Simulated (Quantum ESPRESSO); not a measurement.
Input and output of a self-consistent single point for SiNi (P2_13, 8 atoms in the cell) (Quantum ESPRESSO)

Method: PBEsol, PSlibrary PAW (PBE) pseudopotentials (plane waves; Quantum ESPRESSO).

Input as run:

```fortran
&control
  calculation = 'scf'
  prefix = 'scf'
  outdir = './tmp/'
  pseudo_dir = './'
  tprnfor = .true.
  tstress = .true.
/
&system
  ibrav = 1
  celldm(1) = 8.4783998773
  nat = 8
  ntyp = 2
  ecutwfc = 50
  ecutrho = 300
  occupations = 'smearing'
  smearing = 'gaussian'
  degauss = 0.0147
  input_dft = 'pbesol'
/
&electrons
  conv_thr = 1e-10
  mixing_beta = 0.3
/
ATOMIC_SPECIES
Si    28.0850  Si.pbe-n-kjpaw_psl.1.0.0.UPF
Ni    58.6934  Ni.pbe-n-kjpaw_psl.1.0.0.UPF
ATOMIC_POSITIONS angstrom
Si    2.9304968459    0.6872088459    1.5560791541
Si    3.7993671541    3.7993671541    3.7993671541
Si    0.6872088459    1.5560791541    2.9304968459
Si    1.5560791541    2.9304968459    0.6872088459
Ni    1.5725448880    3.8158328880    2.9140311120
Ni    0.6707431120    0.6707431120    0.6707431120
Ni    3.8158328880    2.9140311120    1.5725448880
Ni    2.9140311120    1.5725448880    3.8158328880
K_POINTS automatic
8 8 8  0 0 0
```

Output (repeated stretches shortened):

```
     file Si.pbe-n-kjpaw_psl.1.0.0.UPF: wavefunction(s)  3S 3P renormalized
     file Ni.pbe-n-kjpaw_psl.1.0.0.UPF: wavefunction(s)  4S 3D renormalized
     G-vector sticks info
     --------------------
     sticks:   dense  smooth     PW     G-vecs:    dense   smooth      PW
     Sum        1725    1137    341                53643    29039    4729

     bravais-lattice index     =            1
     lattice parameter (alat)  =       8.4784  a.u.
     unit-cell volume          =     609.4551 (a.u.)^3
     number of atoms/cell      =            8
     number of atomic types    =            2
     number of electrons       =        56.00
     number of Kohn-Sham states=           34
     kinetic-energy cutoff     =      50.0000  Ry
     charge density cutoff     =     300.0000  Ry
     scf convergence threshold =      1.0E-10
     mixing beta               =       0.3000
     number of iterations used =            8  plain     mixing
     Exchange-correlation= PBESOL
                           (   1   4  10   8   0   0   0)

     crystal axes: (cart. coord. in units of alat)
               a(1) = (   1.000000   0.000000   0.000000 )
               a(2) = (   0.000000   1.000000   0.000000 )
               a(3) = (   0.000000   0.000000   1.000000 )

     reciprocal axes: (cart. coord. in units 2 pi/alat)
               b(1) = (  1.000000  0.000000  0.000000 )
               b(2) = (  0.000000  1.000000  0.000000 )
               b(3) = (  0.000000  0.000000  1.000000 )

     ./Si.pbe-n-kjpaw_psl.1.0.0.UPF
     Pseudo is Projector augmented-wave + core cor, Zval =  4.0
     Shape of augmentation charge: PSQ
     Using radial grid of 1141 points,  6 beta functions with:
     Q(r) pseudized with 0 coefficients

     ./Ni.pbe-n-kjpaw_psl.1.0.0.UPF
     Pseudo is Projector augmented-wave + core cor, Zval = 10.0
     Shape of augmentation charge: PSQ
     Using radial grid of 1195 points,  6 beta functions with:
     Q(r) pseudized with 0 coefficients

     atomic species   valence    mass     pseudopotential
     Si                4.00    28.08500     Si( 1.00)
     Ni               10.00    58.69340     Ni( 1.00)

     12 Sym. Ops. (no inversion) found ( 9 have fractional translation)

   Cartesian axes

     site n.     atom                  positions (alat units)
         1        Si     tau(   1) = (   0.6531700   0.1531700   0.3468300  )
         2        Si     tau(   2) = (   0.8468300   0.8468300   0.8468300  )
         3        Si     tau(   3) = (   0.1531700   0.3468300   0.6531700  )
         4        Si     tau(   4) = (   0.3468300   0.6531700   0.1531700  )
         5        Ni     tau(   5) = (   0.3505000   0.8505000   0.6495000  )
         6        Ni     tau(   6) = (   0.1495000   0.1495000   0.1495000  )
         7        Ni     tau(   7) = (   0.8505000   0.6495000   0.3505000  )
         8        Ni     tau(   8) = (   0.6495000   0.3505000   0.8505000  )

     number of k points=    45  Gaussian smearing, width (Ry)=  0.0147
                       cart. coord. in units 2pi/alat
        k(    1) = (   0.0000000   0.0000000   0.0000000), wk =   0.0039062
        k(    2) = (   0.0000000   0.0000000   0.1250000), wk =   0.0234375
        k(    3) = (   0.0000000   0.0000000   0.2500000), wk =   0.0234375
   [... 42 lines left out ...]

     Dense  grid:    53643 G-vectors     FFT dimensions: (  48,  48,  48)

     Smooth grid:    29039 G-vectors     FFT dimensions: (  40,  40,  40)

     Initial potential from superposition of free atoms

     starting charge      55.9968, renormalised to      56.0000

     Self-consistent Calculation

     iteration #  1     ecut=    50.00 Ry     beta= 0.30
     Davidson diagonalization with overlap
     ethr =  1.00E-02,  avg # of iterations =  2.9

     total energy              =    -915.27207465 Ry
     estimated scf accuracy    <       0.83571294 Ry

     iteration #  2     ecut=    50.00 Ry     beta= 0.30
     Davidson diagonalization with overlap
     ethr =  1.49E-03,  avg # of iterations =  3.0

     total energy              =    -915.52554860 Ry
     estimated scf accuracy    <       0.84225361 Ry

     iteration #  3     ecut=    50.00 Ry     beta= 0.30
     Davidson diagonalization with overlap
     ethr =  1.49E-03,  avg # of iterations =  1.0

     total energy              =    -915.57110349 Ry
     estimated scf accuracy    <       0.05872326 Ry

   [... 21 blocks of this kind left out ...]

     iteration # 25     ecut=    50.00 Ry     beta= 0.30
     Davidson diagonalization with overlap
     ethr =  4.69E-12,  avg # of iterations =  2.1

     total energy              =    -915.59903216 Ry
     estimated scf accuracy    <          1.7E-09 Ry

     iteration # 26     ecut=    50.00 Ry     beta= 0.30
     Davidson diagonalization with overlap
     ethr =  3.03E-12,  avg # of iterations =  2.0

     End of self-consistent calculation

          k = 0.0000 0.0000 0.0000 (  3743 PWs)   bands (ev):

     0.0477   5.5134   5.5134   5.5134   7.9940   7.9940   7.9940   9.6773
     9.6773   9.6773  10.2747  10.3105  10.3105  10.6063  10.6063  10.6063
    11.0027  11.0027  11.0027  12.0509  12.0509  12.0509  12.1466  12.1466
    12.7946  12.7946  12.7946  15.4337  15.4337  15.4337  15.8050  15.8050
    16.4307  16.4307

          k = 0.0000 0.0000 0.1250 (  3687 PWs)   bands (ev):

     0.1605   4.7141   5.5895   6.0579   7.6006   8.0593   8.5897   9.1425
     9.4665  10.1519  10.1820  10.3265  10.4576  10.5480  10.6118  10.6218
    10.9351  10.9778  11.1649  11.9417  11.9462  12.1218  12.1565  12.2146
    12.6430  12.7546  13.1114  14.8461  15.0100  15.2824  15.4332  16.1129
    16.6338  16.6753

   [... 43 blocks of this kind left out ...]

     the Fermi energy is    14.4217 ev

!    total energy              =    -915.59903216 Ry
     estimated scf accuracy    <          4.9E-11 Ry
     smearing contrib. (-TS)   =      -0.00401714 Ry
     internal energy E=F+TS    =    -915.59501502 Ry

     The total energy is F=E-TS. E is the sum of the following terms:
     one-electron contribution =     -69.37034983 Ry
     hartree contribution      =     106.89730493 Ry
     xc contribution           =    -190.48990956 Ry
     ewald contribution        =    -292.55210159 Ry
     one-center paw contrib.   =    -470.07995899 Ry

     convergence has been achieved in  26 iterations

     Forces acting on atoms (cartesian axes, Ry/au):

     atom    1 type  1   force =     0.00076716    0.00076716   -0.00076716
     atom    2 type  1   force =    -0.00076716   -0.00076716   -0.00076716
     atom    3 type  1   force =     0.00076716   -0.00076716    0.00076716
     atom    4 type  1   force =    -0.00076716    0.00076716    0.00076716
     atom    5 type  2   force =     0.00025303    0.00025303   -0.00025303
     atom    6 type  2   force =    -0.00025303   -0.00025303   -0.00025303
     atom    7 type  2   force =     0.00025303   -0.00025303    0.00025303
     atom    8 type  2   force =    -0.00025303    0.00025303    0.00025303

     Total force =     0.002798     Total SCF correction =     0.000003

          total   stress  (Ry/bohr**3)                   (kbar)     P=      -27.66
  -0.00018804   0.00000000   0.00000000          -27.66        0.00        0.00
   0.00000000  -0.00018804   0.00000000            0.00      -27.66        0.00
   0.00000000   0.00000000  -0.00018804            0.00        0.00      -27.66

   JOB DONE.
```

The run converged in 26 iterations.

The starting cell comes from a database of computed structures (which also holds hypothetical and non-ambient phases and stackings), without a prior relaxation at this level. Its lattice was rescaled by a random factor within 2.5 % of one. Spin polarisation is off.

Cost on one core of a shared machine: roughly 10 min.
